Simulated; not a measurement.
Step by step: formation energy of BP (P6₂22) from the elements

Consider the formation energy of BP (P6₂22) from the elements. Reaction: B (R-3m) + P (black phosphorus) → BP (P6₂22). A negative value means that the right-hand side lies lower. The value is per atom of the solid.

BP (P6₂22), 6 atoms in the cell; this is a structure built by hand that this text hasn't matched to a measured one. Conventional cell: a = b = 3.2472 Å, c = 6.9236 Å, α = β = 90.00°, γ = 120.00°.

Setting: static, neutral cells (PAW) whose structures rest at the PBE+D3(BJ) level. The program runs with its default PAW set. Other levels take these structures. The lattices are those relaxed with PBE+D3(BJ), so at other levels the solids can be strained, which adds to the spread.

Total energies of the cells in eV, at zero smearing width. They compare only within one column; the weights balance every element.

```
cell                  atoms  weight   PBE+D3(BJ)       PBEsol
--------------------  -----  ------  -----------  -----------
BP (P6₂22)                6      +4  -2736.47991  -2678.03884
B (R-3m)                 12      −1  -1873.46252  -1832.01293
P (black phosphorus)      4      −3  -3024.16021  -2960.14376
```

PBE+D3(BJ): 4 × (-2736.47991) − (-1873.46252) − 3 × (-3024.16021) = 0.024 eV; dividing by 24 atoms gives 0.00 eV/atom.

PBEsol: 4 × (-2678.03884) − (-1832.01293) − 3 × (-2960.14376) = 0.289 eV; dividing by 24 atoms gives 0.01 eV/atom.

What follows from the PBE+D3(BJ) value: A formula unit of BP has 2 atoms, so it forms with 0.0010 × 2 = 0.002 eV, or 0.2 kJ/mol at 96.485 kJ/mol per eV.
